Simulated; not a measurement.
Cost and result by functional for the adsorption energy of H2O on monolayer 1H WS2, one in a 3x3 cell, started at the site 'hollow S-S-S', in the program (plane waves, PAW). Single points on the PBE structure, on one kind of machine; costs are rough ratios of the slab run's core time (references not counted) to the cheapest single point. r2SCAN's cost holds its higher cutoff (500 against 420 eV). Differences are taken against HSE06 for comparison alone: no measured value is at hand, so the table doesn't rank accuracy.

Host crystal: monolayer 1H WS2, with a band gap (PBE, scalar-relativistic without spin-orbit coupling).

Model: 30-atom slab, 2x2x1 mesh, Fermi-Dirac 0.01 eV, dipole correction, 1 atoms held, the rest relaxed; no symmetry held; no spin, no spin-orbit, no U, no dispersion correction. At the end no host atom lies within bonding distance. In PBE it is, or lies within 0.03 eV of, the lowest of the starts that converged. These notes are the PBE run's. Adsorption energies are against H2O(g). A negative adsorption energy means that the adsorbate is more stable on the surface than in its reference.

| functional | relative cost | adsorption energy (eV) | less HSE06 (eV) |
|---|---|---|---|
| RPBE | 1 | 0.00 | 0.03 |
| r2SCAN | 3 | -0.06 | -0.04 |
| HSE06 | 40 | -0.03 | 0.00 |
| PBE (the relaxed run's value) | – | -0.04 | -0.01 |

The values span 0.07 eV, while the single points' costs differ by a factor of roughly 40. Differences are of unrounded values.

The program is an electronic-structure code.
